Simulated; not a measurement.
We look at the formation energy of Ga2Pt (Fm-3m) from the elements. Reaction: 2 Ga (Cmce) + Pt (fcc) → Ga2Pt (Fm-3m). Negative: the products are lower in energy. The value is per atom of the solid.

Ga2Pt (Fm-3m), 3 atoms in the cell; this is a cell from a database of computed structures that this text hasn't matched to a measured one, k-point mesh 14×14×14 on the run's own vectors.
```
CELL_PARAMETERS angstrom
      0.00000     3.00616     3.00616
      3.00616     0.00000     3.00616
      3.00616     3.00616     0.00000
ATOMIC_POSITIONS crystal
  Ga 0.75000 0.75000 0.75000
  Ga 0.25000 0.25000 0.25000
  Pt 0.00000 0.00000 0.00000
```

Ga (Cmce), 4 atoms in the cell, k-point mesh 16×16×14 on the run's own vectors. Conventional cell: a = 4.5914 Å, b = 7.7352 Å, c = 4.5770 Å, α = β = γ = 90.00°.

Pt (fcc, Fm-3m), 1 atom in the cell, k-point mesh 26×26×26 on the run's own vectors. Conventional cell: a = b = c = 3.9722 Å, α = β = γ = 90.00°.

Plane-wave PAW calculations with the program, its default PAW set, cutoff 420 eV. The structures are at rest with PBE. Neutral cells; Fermi-Dirac smearing of at most 0.10 eV in the solids, energies taken to zero width. A dispersion term (D3(BJ), or D4 for r2SCAN) was computed beside these levels and is taken off wherever the name lacks it. No zero-point or thermal terms. Spin-orbit coupling is left out.

### Question
Give the value at the level PBE.

### Answer
-0.57 eV/atom, for 2 Ga (Cmce) + Pt (fcc) → Ga2Pt (Fm-3m).
